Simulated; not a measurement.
```xyz
42
Lattice="3.6519 0.0000 0.0000 -1.8259 3.1626 0.0000 0.0000 0.0000 63.1395" Properties=species:S:1:pos:R:3 pbc="T T T"
Be     0.0000     0.0000     0.0086
Se     0.0000     0.0000     2.2597
Be     0.0000     4.2168     3.0131
Se     0.0000     4.2168     5.2528
Be     0.0000     2.1084     6.0077
Se     0.0000     2.1084     8.2602
Be     0.0000     4.2168     9.0184
Se     0.0000     4.2168    11.2693
Be     0.0000     2.1084    12.0276
Se     0.0000     2.1084    14.2786
Be     0.0000     4.2168    15.0368
Se     0.0000     4.2168    17.2878
Be     0.0000     2.1084    18.0461
Se     0.0000     2.1084    20.2971
Be     0.0000     4.2168    21.0551
Se     0.0000     4.2168    23.3062
Be     0.0000     2.1084    24.0596
Se     0.0000     2.1084    26.2993
Be     0.0000     0.0000    27.0542
Se     0.0000     0.0000    29.3067
Be     0.0000     2.1084    30.0649
Se     0.0000     2.1084    32.3158
Be     0.0000     0.0000    33.0740
Se     0.0000     0.0000    35.3251
Be     0.0000     2.1084    36.0833
Se     0.0000     2.1084    38.3343
Be     0.0000     0.0000    39.0926
Se     0.0000     0.0000    41.3435
Be     0.0000     2.1084    42.1016
Se     0.0000     2.1084    44.3527
Be     0.0000     0.0000    45.1061
Se     0.0000     0.0000    47.3458
Be     0.0000     4.2168    48.1007
Se     0.0000     4.2168    50.3532
Be     0.0000     0.0000    51.1114
Se     0.0000     0.0000    53.3623
Be     0.0000     4.2168    54.1205
Se     0.0000     4.2168    56.3715
Be     0.0000     0.0000    57.1298
Se     0.0000     0.0000    59.3808
Be     0.0000     4.2168    60.1391
Se     0.0000     4.2168    62.3900
```

The numbers are results of PBE (plane waves to 420 eV, PAW), not measurements. Spin–orbit coupling is left out; PBE gaps are too small against experiment. Its k-point mesh 9×9×1, Fermi–Dirac width 0.01 eV.

Task: Which polytype is this, and how does it compare with the cubic form?

Result: BeSe 21R (hchhhhh), stacking ACBCBCBCBABABABACACAC, hexagonality 86 %, space group R3m (a stacking that need not occur in nature); +5.1 meV/atom against 3C, layer spacing over a = 0.8233 (ideal 0.8165).
